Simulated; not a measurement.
(AlN)1/(GaN)1 wurtzite (10-10) superlattice on GaN

A (10-10) superlattice of 1 layers of AlN and 1 of GaN (both in the wurtzite type), in-plane lattice that of GaN; the cell holds Al2N4Ga2.

Method: PBE (plane waves to 420 eV, PAW). No spin–orbit coupling; PBE gaps are too small against experiment. Its k-point mesh 7×5×5, Fermi–Dirac width 0.01 eV.

| Item | Result |
|---|---|
| period | 5.44 Å |
| in-plane lattice vector | 3.218 Å |
| strain of bulk AlN held on this lattice, in plane and along the normal | +2.81 and +4.50 %, then -1.88 % |
| PBE gap of the superlattice over the mesh and listed points off it | 2.56 eV |

```
CELL_PARAMETERS angstrom
      3.21813     0.00000     0.00000
      0.00000     5.24372     0.00000
      0.00000     0.00000     5.44053
ATOMIC_POSITIONS crystal
  Al 0.00000 0.99919 0.00074
  N  0.00000 0.37065 0.00885
  Al 0.50000 0.49919 0.16142
  N  0.50000 0.87065 0.15332
  Ga 0.50000 0.00087 0.49607
  N  0.50000 0.38130 0.49215
  Ga 0.00000 0.50087 0.66609
  N  0.00000 0.88130 0.67001
```
